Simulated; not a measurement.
The structure below was relaxed with PBE (plane waves to 420 eV, PAW, no spin-orbit coupling).

Space group I-4 (No. 82); a = b = 6.1078 Å, c = 11.6673 Å, α = β = γ = 90.00°

| atom | site | symmetry | x | y | z |
|---|---|---|---|---|---|
| Ag | 2a | -4.. | 0.0000 | 0.0000 | 0.0000 |
| Ag | 2c | -4.. | 0.0000 | 0.5000 | 0.2500 |
| Zn | 2d | -4.. | 0.5000 | 0.0000 | 0.2500 |
| Sn | 2b | -4.. | 0.0000 | 0.0000 | 0.5000 |
| Se | 8g | 1 | 0.2567 | 0.2331 | 0.3704 |

Problem. Write out a cell with all atoms.

Solution. 
```cif
data_Ag4Se8Sn2Zn2
_chemical_formula_sum 'Ag4 Zn2 Sn2 Se8'
_space_group_name_H-M_alt 'P 1'
_space_group_IT_number 1
_cell_length_a 6.10784
_cell_length_b 6.10784
_cell_length_c 11.66726
_cell_angle_alpha 90.000
_cell_angle_beta 90.000
_cell_angle_gamma 90.000
loop_
_space_group_symop_operation_xyz
  'x, y, z'
loop_
_atom_site_label
_atom_site_type_symbol
_atom_site_fract_x
_atom_site_fract_y
_atom_site_fract_z
_atom_site_occupancy
Ag1 Ag 0.00000 0.00000 0.00000 1
Ag2 Ag 0.00000 0.50000 0.25000 1
Zn1 Zn 0.50000 0.00000 0.25000 1
Sn1 Sn 0.50000 0.50000 0.00000 1
Se1 Se 0.25668 0.23310 0.37044 1
Se2 Se 0.74332 0.76690 0.37044 1
Se3 Se 0.73310 0.24332 0.12956 1
Se4 Se 0.26690 0.75668 0.12956 1
Ag3 Ag 0.50000 0.50000 0.50000 1
Ag4 Ag 0.50000 0.00000 0.75000 1
Zn2 Zn 0.00000 0.50000 0.75000 1
Sn2 Sn 0.00000 0.00000 0.50000 1
Se5 Se 0.75668 0.73310 0.87044 1
Se6 Se 0.24332 0.26690 0.87044 1
Se7 Se 0.23310 0.74332 0.62956 1
Se8 Se 0.76690 0.25668 0.62956 1
```
This is the conventional cell.

No phonon test of stability was made. The cell was made from ZnCu2SnSe4 by this change: Cu → Ag; the result is a hypothetical phase, not in the database extracts checked.

The program is a code for electronic structure.
